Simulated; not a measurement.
A computed series for BN: response to strain

Base system: BN in the zinc blende structure (space group F-43m, No. 216).

```
BN
1.0
    0.00000     1.80256     1.80256
    1.80256     0.00000     1.80256
    1.80256     1.80256     0.00000
N B
1 1
Cartesian
  2.70384   2.70384   2.70384
  0.00000   0.00000   0.00000
```

Cartesian axes are those of the cell as printed.

Strains are applied to the cell and any free atomic positions relax; under biaxial strain the out-of-plane vector relaxes too.

The values are results of PBEsol (PAW; 420 eV plane waves; no spin-orbit coupling), earlier PAW set, not measurements.

Notes on the quantities. in-plane stress: mean in-plane stress (compression positive).

| change | band gap | in-plane stress | volume per atom |
|---|---|---|---|
| base | 4.29 eV | – | 5.86 Å³ |
| biaxial strain +1.78 %, plane normal [001], relaxed out of plane | 3.82 eV | -14.9 GPa | 6.02 Å³ |
| biaxial strain +1.84 %, plane normal [001], relaxed out of plane | 3.80 eV | -15.3 GPa | 6.02 Å³ |
| biaxial strain +4.34 %, plane normal [111], relaxed out of plane | 4.07 eV | -37.6 GPa | 6.33 Å³ |
| isotropic strain −2.79 % | 4.38 eV | – | 5.38 Å³ |

No phonon test of stability was made.
